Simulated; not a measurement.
A structure of (Rh,Ir) alloy cell IrRh7 (face-centred cubic start) off equilibrium:

```
CELL_PARAMETERS angstrom
     -0.00001     0.00003     7.71098
      7.71048     0.00008    -0.00001
      0.00008     7.71075     0.00003
ATOMIC_POSITIONS crystal
  Rh 0.00126 0.49892 0.00158
  Ir 0.99852 0.75096 0.25070
  Rh 0.24861 0.74970 0.00122
  Rh 0.99999 0.00067 0.00241
  Ir 0.00028 0.24915 0.24895
  Rh 0.00017 0.50002 0.49817
  Rh 0.00034 0.74968 0.74957
  Ir 0.24966 0.25061 0.99986
  Rh 0.24824 0.49896 0.24915
  Rh 0.24899 0.74988 0.49863
  Rh 0.49860 0.49865 0.99960
  Rh 0.50156 0.75137 0.25002
  Rh 0.75103 0.75121 0.00192
  Rh 0.99906 0.99993 0.49724
  Rh 0.00141 0.25016 0.75152
  Rh 0.24836 0.00121 0.24885
  Rh 0.24874 0.25015 0.49926
  Rh 0.25051 0.49898 0.75098
  Rh 0.50000 0.00108 0.00059
  Rh 0.49978 0.24876 0.24909
  Rh 0.49988 0.50010 0.50060
  Rh 0.49964 0.74974 0.74998
  Rh 0.75071 0.24881 0.00236
  Rh 0.75216 0.50023 0.24997
  Rh 0.75058 0.75090 0.49846
  Rh 0.25058 0.00119 0.75143
  Rh 0.50135 0.99996 0.49920
  Rh 0.49876 0.25010 0.75107
  Ir 0.75136 0.99995 0.25038
  Rh 0.75105 0.24905 0.49769
  Rh 0.74943 0.50002 0.74990
  Rh 0.74939 0.99993 0.74964
```

Calculation: PBE (plane waves to 420 eV, PAW). No spin–orbit coupling. Its k-point mesh 5×5×5, Fermi–Dirac width 0.05 eV.

Task: What forces act on the atoms (eV/Å, in the order given), and what is the pressure?

Result: 
```json
[
 {"atom": "Rh1", "Fx": "0.089", "Fy": "-0.071", "Fz": "-0.111"},
 {"atom": "Ir2", "Fx": "-0.068", "Fy": "-0.063", "Fz": "0.124"},
 {"atom": "Rh3", "Fx": "0.035", "Fy": "-0.038", "Fz": "0.076"},
 {"atom": "Rh4", "Fx": "-0.049", "Fy": "-0.156", "Fz": "0.012"},
 {"atom": "Ir5", "Fx": "0.054", "Fy": "0.063", "Fz": "-0.011"},
 {"atom": "Rh6", "Fx": "-0.017", "Fy": "0.090", "Fz": "-0.023"},
 {"atom": "Rh7", "Fx": "0.028", "Fy": "0.032", "Fz": "-0.024"},
 {"atom": "Ir8", "Fx": "-0.065", "Fy": "0.042", "Fz": "0.014"},
 {"atom": "Rh9", "Fx": "0.077", "Fy": "0.060", "Fz": "0.111"},
 {"atom": "Rh10", "Fx": "0.031", "Fy": "0.051", "Fz": "0.067"},
 {"atom": "Rh11", "Fx": "0.098", "Fy": "0.079", "Fz": "0.108"},
 {"atom": "Rh12", "Fx": "-0.097", "Fy": "-0.020", "Fz": "-0.114"},
 {"atom": "Rh13", "Fx": "-0.084", "Fy": "-0.146", "Fz": "-0.054"},
 {"atom": "Rh14", "Fx": "0.025", "Fy": "0.191", "Fz": "0.090"},
 {"atom": "Rh15", "Fx": "-0.021", "Fy": "-0.093", "Fz": "-0.125"},
 {"atom": "Rh16", "Fx": "-0.091", "Fy": "0.065", "Fz": "0.078"},
 {"atom": "Rh17", "Fx": "-0.030", "Fy": "0.018", "Fz": "0.069"},
 {"atom": "Rh18", "Fx": "0.077", "Fy": "-0.067", "Fz": "-0.061"},
 {"atom": "Rh19", "Fx": "-0.070", "Fy": "-0.003", "Fz": "0.000"},
 {"atom": "Rh20", "Fx": "0.089", "Fy": "0.063", "Fz": "0.002"},
 {"atom": "Rh21", "Fx": "-0.018", "Fy": "-0.082", "Fz": "0.011"},
 {"atom": "Rh22", "Fx": "0.028", "Fy": "0.017", "Fz": "0.012"},
 {"atom": "Rh23", "Fx": "0.082", "Fy": "-0.153", "Fz": "-0.028"},
 {"atom": "Rh24", "Fx": "-0.028", "Fy": "-0.013", "Fz": "-0.127"},
 {"atom": "Rh25", "Fx": "-0.069", "Fy": "0.112", "Fz": "-0.030"},
 {"atom": "Rh26", "Fx": "-0.095", "Fy": "-0.088", "Fz": "-0.058"},
 {"atom": "Rh27", "Fx": "0.019", "Fy": "0.032", "Fz": "-0.104"},
 {"atom": "Rh28", "Fx": "-0.018", "Fy": "-0.085", "Fz": "0.109"},
 {"atom": "Ir29", "Fx": "0.014", "Fy": "-0.041", "Fz": "-0.083"},
 {"atom": "Rh30", "Fx": "0.083", "Fy": "0.151", "Fz": "-0.054"},
 {"atom": "Rh31", "Fx": "-0.021", "Fy": "0.022", "Fz": "0.059"},
 {"atom": "Rh32", "Fx": "0.017", "Fy": "0.034", "Fz": "0.064"}
]
```

Pressure: -4.02 GPa.
